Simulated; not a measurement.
**KI, pressure series**

The reference is KI in the rock salt structure (space group Fm-3m, No. 225).

```
CELL_PARAMETERS angstrom
      0.00000     3.59063     3.59063
      3.59063     0.00000     3.59063
      3.59063     3.59063     0.00000
ATOMIC_POSITIONS crystal
  I  0.00000 0.00000 0.00000
  K  0.50000 0.50000 0.50000
```

Cell and atoms are relaxed at each pressure.

Calculations: unnamed code, PBE, PAW, cutoff 420 eV, spin-orbit coupling left out.

Computed cases, in order: pressure −1 GPa; 0 GPa (base); pressure 3 GPa; pressure 7 GPa; pressure 15 GPa; pressure 30 GPa; pressure 50 GPa; pressure 75 GPa; pressure 100 GPa.

Q: Between which two neighbouring cases does the gap turn between direct and indirect?

A: Between pressure 3 GPa (4.31 eV, direct at Γ) and pressure 7 GPa (4.33 eV, indirect, Γ → X). The whole series: pressure −1 GPa: 3.59 eV, direct at Γ; 0 GPa (base): 3.86 eV, direct at Γ; pressure 3 GPa: 4.31 eV, direct at Γ; pressure 7 GPa: 4.33 eV, indirect, Γ → X; pressure 15 GPa: 3.78 eV, indirect, Γ → X; pressure 30 GPa: 2.99 eV, indirect, Γ → X; pressure 50 GPa: 2.14 eV, indirect, Γ → X; pressure 75 GPa: 1.27 eV, indirect, Γ → X; pressure 100 GPa: 0.51 eV, indirect, Γ → X.

Spin-orbit coupling, missing from the scalar runs, can matter with I. Load acts through the strain it causes; cell and atoms are relaxed under it. Whether these cells are dynamically stable was not tested. Competing high-pressure phases were not computed. Real KI changes to the CsCl structure under modest pressure, so the compressed rock salt cells from 3 GPa up are hypothetical, and the turn of the gap belongs to rock salt held past its range of stability.
